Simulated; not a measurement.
Band offsets of InP less GaP at a (110) junction, both in the zinc blende type on the lattice of GaP, plain interfaces, from a 7/7 superlattice relaxed at PBE. Every level ran on that geometry; hybrids on coarser meshes.

Methods: PBE (plane waves to 420 eV, PAW); r2SCAN (plane waves to 500 eV, PAW); HSE06 (plane waves to 420 eV, PAW); HSE06 with spin-orbit coupling (plane waves to 420 eV, PAW). Geometries and values that name no level are of the first. Values not marked SOC have no spin–orbit coupling; PBE gaps are too small against experiment. Its k-point mesh 6×5×1, Fermi–Dirac width 0.01 eV. HSE06 ran on meshes of its own (5×4×5, 4×3×1, 4×3×4); its edges and gaps are taken over the mesh and over extra points off it, mostly where PBE has its edges.

```
level      valence offset (eV)  conduction offset (eV)  alignment
---------  -------------------  ----------------------  ---------
r2SCAN                   +0.62                   -1.06     type I
HSE06                        ?                       ?          –
HSE06+SOC                    ?                       ?          ?
```

Q: What belongs in the gaps?

A: 
- HSE06, valence offset (eV): +0.64
- HSE06, conduction offset (eV): -1.08
- HSE06+SOC, valence offset (eV): +0.60
- HSE06+SOC, conduction offset (eV): -1.10
- HSE06+SOC, alignment: type I

Q: Why is there no PBE row?

A: PBE closes the gap, or all but closes it, in a layer or in the superlattice, so band counts don't tell its edges and its line-up can't be trusted.
